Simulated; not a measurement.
Start from Co$_{2}$C (space group Pnnm, No. 58; non-magnetic).

```
Co2C
1.0
    4.30107     0.00000     0.00000
    0.00000     4.31411     0.00000
    0.00000     0.00000     2.84028
Co C
4 2
Direct
  0.35276   0.25620   0.00000
  0.64724   0.74380   0.00000
  0.14724   0.75620   0.50000
  0.85276   0.24380   0.50000
  0.00000   0.00000   0.00000
  0.50000   0.50000   0.50000
```

Cartesian axes are those of the cell as printed.

Level of theory: Kohn–Sham DFT with the PBEsol functional, run with PAW and 420 eV plane waves, without spin-orbit coupling.

For the base:

The pressure comes out as 0.0 GPa. The shortest interatomic distance comes out as 1.877 Å.

One thing is altered: uniaxial strain ε_zz = +2.59 %, all other strain components held at zero, atoms relaxed at fixed cell.

Problem. How does this affect the energy relative to the base, pressure and shortest interatomic distance?

Solution. The energy goes up by 8.1 meV/atom; the pressure (mean of the normal stresses, compression positive) goes from zero to -7.1 GPa; the shortest interatomic distance goes up by 0.003 Å, from 1.877 Å to 1.880 Å.

Without a gap, meshes like the base's 11×11×16 leave anisotropic stresses uncertain by several tenths of a GPa, and small strain energies with them. Stability against distortions was not tested. Starting moments died away, wholly or in part, for the base; another magnetic solution may exist. All final runs are without spin polarisation.
